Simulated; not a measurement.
Step 1 of the relaxation of Ni on the Ga site + N vacancy in wurtzite GaN, charge 0: positions (Å) and forces (eV/Å). These are PBE, PAW (plane waves to 420 eV) values and carry that method's errors. 2×2×2 shifted k-points, spin-polarised from a moment of 2 μB. The relaxation began from host sites, with small random moves.

```
95
Lattice="9.6554 0.0000 0.0000 0.0000 11.1491 0.0000 0.0000 0.0000 10.4862" Properties=species:S:1:pos:R:3:forces:R:3 pbc="T T T"
Ni     0.0024     1.8197     5.1952    0.4818    0.4652    0.3315
Ga     0.0088     3.7182     2.6198   -0.1355   -0.2198    0.3148
Ga     1.6109     0.9350     2.6130   -0.1255    0.0452   -0.1648
Ga     1.6315     4.7011     5.2441   -0.3699   -1.4364    0.1681
N      0.0084     1.8561     1.9757   -0.1033    0.0572   -0.3665
N      0.0366     3.6695     4.5869   -0.2381    0.8213    0.3133
N      1.6143     0.8925     4.5476    0.0044    0.2638    0.4138
N      1.6146     4.6383     1.9746    0.0596    0.1975   -0.1177
Ga     0.0024     1.8662    10.4809   -0.1346   -0.0616    0.0056
Ga     0.0117     3.7195     7.8039   -0.3280   -0.7770    0.6124
Ga     1.6572     0.8933     7.8671   -0.3946    1.1346    0.2009
Ga     1.6009     4.6425    10.4828    0.0456    0.0070    0.0133
N     -0.0078     3.7208     9.8386    0.0648   -0.0850   -0.3881
N      1.6147     0.9282     9.8450    0.0281    0.0646   -0.1094
N      1.6025     4.6599     7.2743    0.4533   -0.1400   -0.9497
Ga    -0.0029     7.4304     5.2493   -0.0540    0.0625   -0.0568
Ga    -0.0051     9.2838     2.6176    0.0492    0.0975   -0.1401
Ga     1.6138     6.4961     2.6215   -0.0488    0.0026   -0.2656
Ga     1.6055    10.2280     5.1818   -0.0467   -0.0435    0.7976
N     -0.0035     7.4326     1.9650    0.1633   -0.0425    0.1698
N      0.0025     9.2828     4.5978    0.1130   -0.1970   -0.1468
N      1.6052     6.4957     4.5958    0.0650    0.6337   -0.0850
N      1.6021    10.2249     1.9709    0.0384   -0.1833   -0.0090
Ga    -0.0046     7.4250    10.4837    0.0192    0.1153   -0.0937
Ga     0.0043     9.2976     7.8585   -0.4864    0.0850    0.0942
Ga     1.6157     6.5031     7.8689   -0.1166    0.2571    0.2781
Ga     1.6025    10.2257    10.4862   -0.0017   -0.1937    0.0058
N      0.0089     7.4339     7.2172   -0.0603    0.1387   -0.0004
N     -0.0088     9.2925     9.8369    0.0261   -0.0714   -0.0332
N      1.6009     6.5008     9.8399    0.1919    0.1399    0.0654
N      1.5966    10.2442     7.2699    0.1533   -0.5103   -1.1803
Ga     3.1835     1.8247     5.2057    0.2988    0.4683    0.3346
Ga     3.2212     3.7123     2.6271   -0.0123    0.1213    0.0177
Ga     4.8279     0.9380     2.6211    0.0234   -0.1354   -0.0385
Ga     4.8342     4.6430     5.2355    0.0255   -0.2663   -0.0028
N      3.2208     1.8664     1.9760    0.0646   -0.0991   -0.1710
N      3.2197     3.7112     4.6022   -0.0366    0.0799    0.0830
N      4.8261     0.9229     4.5886    0.2462   -0.0410    0.1983
N      4.8256     4.6526     1.9784   -0.0663   -0.0159   -0.1326
Ga     3.2257     1.8596    10.4790   -0.0930    0.1683    0.1905
Ga     3.2270     3.7152     7.8602   -0.0281    0.2675    0.1634
Ga     4.8283     0.9267     7.8714    0.4616    0.0749   -0.0847
Ga     4.8201     4.6421    10.4808    0.1043   -0.0628    0.1406
N      3.2687     1.8896     7.2258   -0.7569   -0.5722   -0.4332
N      3.2105     3.7195     9.8353    0.1065   -0.0728    0.0084
N      4.8287     0.9377     9.8406    0.0463   -0.1931   -0.0597
N      4.8351     4.6417     7.2129   -0.1278    0.3080    0.0696
Ga     3.2136     7.4325     5.2336    0.1936    0.0756    0.1030
Ga     3.2096     9.2909     2.6209    0.0748    0.0900   -0.1221
Ga     4.8261     6.5099     2.6259    0.1254   -0.0981   -0.1407
Ga     4.8331    10.2129     5.2398    0.0589    0.1583   -0.0650
N      3.2258     7.4376     1.9712   -0.1655   -0.0473    0.1244
N      3.2188     9.2990     4.5989    0.0138   -0.3102   -0.0251
N      4.8363     6.5028     4.5923   -0.2511    0.0788    0.1169
N      4.8228    10.2140     1.9689    0.0408    0.1218    0.1092
Ga     3.2274     7.4320    10.4849   -0.2065    0.0118   -0.0352
Ga     3.2102     9.2921     7.8660    0.1357   -0.0182    0.0873
Ga     4.8223     6.5100     7.8660    0.1850   -0.2068    0.0261
Ga     4.8239    10.2214    10.4923    0.0654    0.0052   -0.0822
N      3.2226     7.4334     7.2244   -0.1360    0.0685   -0.2384
N      3.2241     9.2976     9.8356   -0.1143   -0.0948    0.0659
N      4.8269     6.4961     9.8428    0.0412    0.1376   -0.1096
N      4.8189    10.2215     7.2175    0.0201    0.0358   -0.0063
Ga     6.4855     1.8241     5.2505   -0.2603    0.6152   -0.4067
Ga     6.4286     3.7174     2.6166    0.1553    0.1122    0.2864
Ga     8.0491     0.9373     2.6173    0.2020    0.1180    0.1693
Ga     8.0641     4.7019     5.2512    0.1152   -1.3970   -0.8093
N      6.4357     1.8658     1.9779   -0.0019   -0.1261   -0.1386
N      6.4348     3.7213     4.6021    0.3461   -0.1445   -0.0495
N      8.1040     0.9144     4.6014   -0.8042    0.1133   -0.5060
N      8.0420     4.6461     1.9654    0.0664   -0.0044    0.0736
Ga     6.4405     1.8505    10.4813    0.0675    0.1752    0.0727
Ga     6.4311     3.7232     7.8633    0.3927    0.3646   -0.0405
Ga     8.0518     0.9283     7.8030    0.5196    0.6513    0.7093
Ga     8.0442     4.6367    10.4840    0.0093    0.0785    0.0386
N      6.4652     1.9107     7.2097   -0.2788   -0.7946    0.0864
N      6.4456     3.7149     9.8360   -0.2232   -0.0067   -0.0650
N      8.0399     0.9239     9.8417    0.1475    0.0108   -0.4100
N      8.0721     4.6654     7.1661   -0.3353   -0.1398    0.9206
Ga     6.4312     7.4281     5.2463    0.1536    0.1089   -0.1327
Ga     6.4430     9.2948     2.6141   -0.1086   -0.1051    0.0138
Ga     8.0537     6.5023     2.6149   -0.1278   -0.1318   -0.0798
Ga     8.0741    10.2401     5.1920   -0.3627   -0.3478    0.4249
N      6.4407     7.4248     1.9717   -0.0088    0.1751    0.0317
N      6.4383     9.2828     4.5912    0.1042    0.0754   -0.0152
N      8.0494     6.5013     4.5868    0.0254    0.5411   -0.0419
N      8.0486    10.2271     1.9683   -0.0467   -0.1246    0.0990
Ga     6.4347     7.4411    10.4866    0.0570   -0.2868    0.0230
Ga     6.4288     9.2932     7.8659    0.0536    0.0336   -0.0788
Ga     8.0454     6.5074     7.8709    0.1596   -0.0054   -0.0087
Ga     8.0376    10.2197    10.4868    0.1480    0.0394   -0.0953
N      6.4452     7.4312     7.2132   -0.1189    0.0762    0.0881
N      6.4384     9.2821     9.8375   -0.1222    0.1855   -0.0488
N      8.0446     6.4956     9.8342   -0.0798    0.0929    0.0257
N      8.0134    10.2562     7.1815    0.5057   -0.6173    0.0934
```

The cell's energy here lies 0.63 eV above the relaxed end, reached after 4 steps.
